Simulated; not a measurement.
Base system: SnTe in the rock salt structure (space group Fm-3m, No. 225).

```
CELL_PARAMETERS angstrom
      0.00000     3.14456     3.14456
      3.14456     0.00000     3.14456
      3.14456     3.14456     0.00000
ATOMIC_POSITIONS crystal
  Sn 0.00000 0.00000 0.00000
  Te 0.50000 0.50000 0.50000
```

Cartesian axes are those of the cell as printed.

All numbers come from PBEsol, scalar-relativistic without spin-orbit coupling.

Base values:

* **Pressure**: -0.01 GPa
* **Shortest interatomic distance**: 3.145 Å

Perturbation: uniaxial strain ε_zz = −0.50 %, all other strain components held at zero; the atoms relax in the strained cell.

Estimate the effect on the pressure.

The pressure (mean of the normal stresses, compression positive) increases by 0.24 GPa, from -0.01 GPa to 0.23 GPa.

Stability against distortions was not tested.
